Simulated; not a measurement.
Formation energy of the bound charge states of Al on the O site in corundum (start: the O site; 120-site cell, 2×2×2 Γ-centred sampling) against the Fermi level, Al-rich (Δμ(Al) = 0.00 eV, Δμ(O) = -4.96 eV; only phases computed here count, gases as isolated molecules at 0 K). Method: PBE, PAW (plane waves to 420 eV).

Details: 120-site cell; 2×2×2 Γ-centred k-points; host gap 5.85 eV; only charges 0 to +4 were run, so other charges may lie lower near the band edges; charged states image-corrected; corrections pass 1 eV, so highly charged states may be off by several tenths; flagged in the runs: a host whose relaxation on this sampling wasn't shown to rest.

```tsv
E_F − E_VBM (eV)	q = +4	q = +3	q = +2	q = +1	q = 0
0.00	-5.53	-4.32	0.13	4.52	9.66
0.73	-2.60	-2.12	1.59	5.25	9.66
1.46	0.32	0.07	3.05	5.98	9.66
2.19	3.25	2.27	4.51	6.72	9.66
2.92	6.17	4.46	5.97	7.45	9.66
3.66	9.10	6.65	7.44	8.18	9.66
4.39	12.02	8.85	8.90	8.91	9.66
5.12	14.94	11.04	10.36	9.64	9.66
5.85	17.87	13.23	11.82	10.37	9.66
```

Crossings of the lowest lines: (+4/+3) at 1.21 eV; (+3/+1) at 4.42 eV; (+1/0) at 5.14 eV.
